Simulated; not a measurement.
## Response to strain in Mo5SiB2

The reference is Mo₅SiB₂ (space group I4/mcm, No. 140; a = 5.998 Å, c = 11.021 Å). Axes: x, y, z lie along a, b, c of the conventional cell.

Strains are applied to the cell and any free atomic positions relax; under biaxial strain the out-of-plane vector relaxes too.

Method: PBEsol, no SOC.

Notes on the quantities. pressure: mean of the normal stresses, compression positive; energy relative to the base: free energy F.

| variant | pressure | energy relative to the base | space group | volume per atom |
|---|---|---|---|---|
| base | 0.0 GPa | 0 meV/atom | I4/mcm (No. 140) | 12.39 Å³ |
| biaxial strain +0.62 %, plane normal [001], relaxed out of plane | -1.9 GPa | +1.3 meV/atom | I4/mcm (No. 140) | 12.47 Å³ |
| biaxial strain +1.79 %, plane normal [001], relaxed out of plane | -5.2 GPa | +11 meV/atom | I4/mcm (No. 140) | 12.62 Å³ |
| tensor shear ε_yz = +3.37 % | … | … | C2/c (No. 15) | 12.38 Å³ |
| tensor shear ε_xy = +3.99 % | 1.6 GPa | +36 meV/atom | Fmmm (No. 69) | 12.37 Å³ |

Some entries are withheld; estimate them.


- tensor shear ε_yz = +3.37 %, pressure: 1.2 GPa
- tensor shear ε_yz = +3.37 %, energy relative to the base: +31 meV/atom

Without a gap, meshes like the base's 9×9×9 leave anisotropic stresses uncertain by several tenths of a GPa, and small strain energies with them. Stability against distortions was not tested. All final runs are without spin polarisation.
